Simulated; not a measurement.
## CsSnI3: pressure series

The parent structure is CsSnI$_{3}$ in the cubic perovskite structure (space group Pm-3m, No. 221).

```
CELL_PARAMETERS angstrom
      6.27122     0.00000     0.00000
      0.00000     6.27122     0.00000
      0.00000     0.00000     6.27122
ATOMIC_POSITIONS crystal
  Cs 0.00000 0.00000 0.00000
  Sn 0.50000 0.50000 0.50000
  I  0.00000 0.50000 0.50000
  I  0.50000 0.50000 0.00000
  I  0.50000 0.00000 0.50000
```

Cell and atoms are relaxed at each pressure.

Calculations: unnamed code, PBE, PAW, cutoff 420 eV, spin-orbit coupling left out, earlier PAW set.

Question: Only one of these keeps a band gap. Which?
A. pressure 3 GPa
B. pressure 7.5 GPa
C. pressure 0.7 GPa
D. pressure 10 GPa
E. pressure 5 GPa

Answer: C, pressure 0.7 GPa. Computed: pressure 3 GPa: zero; pressure 10 GPa: zero; pressure 0.7 GPa: 0.30 eV; pressure 5 GPa: zero; pressure 7.5 GPa: zero

The mesh was chosen for an insulator and is coarse for the gapless case. Spin-orbit coupling, missing from the scalar runs, can matter with I. Load acts through the strain it causes; cell and atoms are relaxed under it. No phonon test of stability was made. No other phases were tried under pressure. The final runs are not spin-polarised. Many cubic perovskites are stable only at high temperature; tilts and polar distortions were not tested. A zero or small gap of CsSnI3 under pressure 3 GPa, CsSnI3 under pressure 10 GPa, CsSnI3 under pressure 0.7 GPa and CsSnI3 under pressure 5 GPa can be the functional's error rather than a property of the material.
